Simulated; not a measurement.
A short convergence ladder for Nb₂C (P-3m1, 3 atoms in the cell)

```xyz
3
Lattice="3.1326 0.0000 0.0000 -1.5663 2.7129 0.0000 0.0000 0.0000 4.9706" Properties=species:S:1:pos:R:3 pbc="T T T"
Nb     1.5663     0.9043     3.7213
Nb     0.0000     1.8086     1.2494
C      0.0000     0.0000     0.0000
```

Base method: LDA (PW92), default PAW files made with PBE (plane waves).

Base settings: basis.ecutwfc = 420 eV; kpoints.mp_grid.grid = 12 12 7; hamiltonian.xc = lda; hamiltonian.pseudopotentials = {kind: paw} (the program's default PAW files); scf.occupations.method = gaussian; scf.occupations.width = 0.1 eV.

Core times come from one kind of shared machine, to one figure; runs under 30 s give none.

**Zone-centre phonons against the cutoff**

In this ladder: phonons.method = dfpt.

The mesh stays at the base's, so the ladder's end is converged at best in this setting alone.

Frequencies are those of the unrelaxed cell, without the LO-TO term of polar crystals.

Only quantities that move along the ladder and can be compared are tabulated.

| basis.ecutwfc | highest zone-centre frequency (cm⁻¹) | lowest optical frequency (cm⁻¹) | core time / last (rough) |
|---|---|---|---|
| 210 eV | 595.0 | 153.8 | – |
| 250 eV | 561.2 | 131.6 | 0.3 |
| 295 eV | 593.7 | 140.5 | 0.3 |
| 355 eV | 601.5 | 143.5 | 0.4 |
| 420 eV | 600.2 | 143.1 | 0.5 |
| 505 eV | 600.1 | 143.0 | 0.6 |
| 630 eV | 600.1 | 143.0 | 1 |

Coarsest basis.ecutwfc that holds the highest zone-centre frequency within 2 cm⁻¹ of the last step, with all finer ones: 355 eV, at about 0.4 of the last step's time; the step before is off by 6.3 cm⁻¹.

Coarsest basis.ecutwfc that holds the lowest optical frequency within 5 cm⁻¹ of the last step, with all finer ones: 295 eV, at about 0.3 of the last step's time; the step before is off by 11 cm⁻¹.

On the base run: the starting cell comes from a database of computed structures (which also holds hypothetical and non-ambient phases and stackings), without a prior relaxation at this level. Its lattice was rescaled by up to half a per cent. Spin polarisation is off. In the base run, with a pressure of about -9 GPa the cell is away from its equilibrium volume at this level.

Keys are those of the program.
